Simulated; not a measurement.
Input:

```
CELL_PARAMETERS angstrom
      0.03396     2.97897     2.97897
      2.97897     0.03396     2.97897
      3.01293     3.01293     0.00000
ATOMIC_POSITIONS crystal
  Ca 0.00000 0.00000 0.00000
  Se 0.50000 0.50000 0.50000
```

No spin polarisation.

Calculations: PBE (plane waves to 420 eV, PAW, spin-orbit coupling left out). Γ-centred 10×10×10 mesh, Fermi–Dirac width 0.05 eV.

Question: Predict the stress, electron mass and valence-band top at Γ.

Answer: The stress (xx, yy, zz, yz, xz, xy; compression positive) is (0.01, 0.01, -0.01, 0.00, 0.00, -0.61) GPa and the electron mass comes out as 1.4 mₑ along k, 0.29 mₑ across (at X). The valence-band top at Γ (three highest levels, from the VBM) comes out as 0.00, -0.07, -0.13 eV.

The levels and masses belong to the bands next to the band gap. The cells carry an imposed strain or load. Effective masses come from finite differences of ±0.01 Å⁻¹. Along k means along the line from Γ to the band edge. Stability against distortions was not tested. The cell was made from CaSe in the rock salt structure (space group Fm-3m, No. 225) by this change: tensor shear ε_xy = +1.14 %.

The program is a quantum-chemistry and plane-wave code.
